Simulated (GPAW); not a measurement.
GPAW run on GaN (P6_3mc, 4 atoms in the cell): relaxation of cell and atoms.

Computed with PBE, GPAW PAW datasets PBE (gpaw-data 1.0.1) (plane waves; GPAW 25.7.0).

```yaml
crystal:
  lattice:
    - [3.13759, 0.00000, 0.00000]
    - [-1.56879, 2.71723, 0.00000]
    - [0.00000, 0.00000, 5.10876]
  atoms:
    - { symbol: Ga, position: [0.66667, 0.33333, 0.49908] }
    - { symbol: Ga, position: [0.33333, 0.66667, 0.99908] }
    - { symbol: N, position: [0.66667, 0.33333, 0.87592] }
    - { symbol: N, position: [0.33333, 0.66667, 0.37592] }
```

Reference input (self-consistent single point, DFT PBE, plane waves, GPAW PAW datasets PBE (gpaw-data 1.0.1)): mode = pw; ecut = 950 eV; xc = PBE; kpts = 6 6 4; mesh shift (steps) = 0 0 0; occupations.name = fermi-dirac; occupations.width = 0.05 eV; nbands = -8; convergence.density = 1e-05 e/electron; convergence.bands = -6; symmetry.symmorphic = false; symmetry.tolerance = 0.0005. This run's input differs from it in these lines:

```diff
@@ -1,2 +1,4 @@
 from ase import Atoms
+from ase.filters import FrechetCellFilter
+from ase.optimize import BFGS
 from ase.units import GPa
@@ -25,2 +27,10 @@
 
+target = FrechetCellFilter(atoms)
+
+opt = BFGS(target, logfile='-')
+converged = opt.run(fmax=0.05, steps=40)
+print('Relaxation converged:', converged)
+print('Cell:', atoms.cell.cellpar().round(4))
+print(atoms.get_scaled_positions().round(5))
+
 energy = atoms.get_potential_energy()
```

Output, abridged:

```
     iter     time        total  log10-change:
                         energy   eigst   dens
iter:   1 --:--:--   -27.738709   +0.32
iter:   2 --:--:--   -26.740818   -0.99  -0.56
iter:   3 --:--:--   -23.959269   -0.39  -0.61
iter:   4 --:--:--   -23.946406   -1.70  -1.08
iter:   5 --:--:--   -23.958931   -2.11  -1.20
iter:   6 --:--:--   -23.944434   -3.21  -1.88
iter:   7 --:--:--   -23.942410   -3.73  -2.21
iter:   8 --:--:--   -23.940804c  -3.34  -2.35
iter:   9 --:--:--   -23.940802c  -4.93  -3.39
iter:  10 --:--:--   -23.940798c  -6.30  -3.47
iter:  11 --:--:--   -23.940811c  -5.70  -3.66
iter:  12 --:--:--   -23.940804c  -5.16  -3.36
iter:  13 --:--:--   -23.940799c  -6.30  -3.62
iter:  14 --:--:--   -23.940799c  -7.77c -4.44
iter:  15 --:--:--   -23.940799c  -7.82c -4.54
iter:  16 --:--:--   -23.940799c  -7.93c -4.48
iter:  17 --:--:--   -23.940799c  -7.25  -4.60
iter:  18 --:--:--   -23.940799c  -7.54c -4.26
iter:  19 --:--:--   -23.940799c  -8.43c -5.07c
Converged after 19 iterations.

Dipole moment: (0.000000, -0.000000, 1.540845) |e|*Ang

Energy contributions relative to reference atoms: (reference = -108732.786066)

Kinetic:        +85.688006
Potential:      -74.635793
External:        +0.000000
XC:             -35.368629
Entropy (-ST):   -0.000000
Local:           +0.375618
SIC:             +0.000000
--------------------------
Free energy:    -23.940799
Extrapolated:   -23.940799

Showing only first 2 kpts
 Kpt  Band  Eigenvalues  Occupancy
  0     6      7.01947    2.00000
  0     7      7.01948    2.00000
  0     8      9.37645    0.00000
  0     9     11.71098    0.00000

  1     6      6.85234    2.00000
  1     7      6.85236    2.00000
  1     8     10.54338    0.00000
  1     9     11.81738    0.00000

Fermi level: 8.09505

Gap: 2.357 eV
Transition (v -> c):
   [... lines left out ...]
Occupation numbers: Fermi-Dirac:
Atomic positions and initial magnetic moments
Free energy:    -24.064376
Fermi level: 7.82348
Gap: 2.223 eV
Occupation numbers: Fermi-Dirac:
Atomic positions and initial magnetic moments
Free energy:    -24.314667
Fermi level: 6.70577
Gap: 1.670 eV
   [... lines left out ...]
  2 N     0.00000   -0.00000    0.01392
  3 N     0.00000   -0.00000    0.01392

BFGS:    3 --:--:--      -24.318851        0.019184
Relaxation converged: True
Cell: [  3.2548   3.2548   5.2949  90.      90.     120.    ]
[[0.66667 0.33333 0.49912]
 [0.33333 0.66667 0.99912]
 [0.66667 0.33333 0.87588]
 [0.33333 0.66667 0.37588]]
Energy (eV): -24.318851
Stress (GPa, Voigt): [-0.2471 -0.2471 -0.2531 -0.      0.      0.    ]
```

The run converged. GPAW prints stress with tension positive. 

Summary of the result:
- Free energy E − TS (from the program's reference atoms) = -24.3189 eV
- Top of the valence band (on the code's own zero) = 5.73 eV
- Gap on the k-point mesh = 1.60 eV
- Largest force (vector length) = 0.014 eV/Å
- Final cell = a = 3.255 Å, b = 3.255 Å, c = 5.295 Å, α = 90.00°, β = 90.00°, γ = 120.00°
- Final volume per atom = 12.14 Å³
- Relaxation steps = 3

The Ga dataset has 3 valence electrons, with the 3d shell frozen in the core. This can shift the relaxed cell and the gap from those of PBE with 3d in the valence.

The starting cell comes from a database of computed structures (which also holds hypothetical and non-ambient phases and stackings), without a prior relaxation at this level. Its lattice was rescaled by a random factor within 2.5 % of one. The relaxation keeps the symmetry of its start, so its end need not be a minimum.

Cost on one core of a shared machine: roughly 2 min.
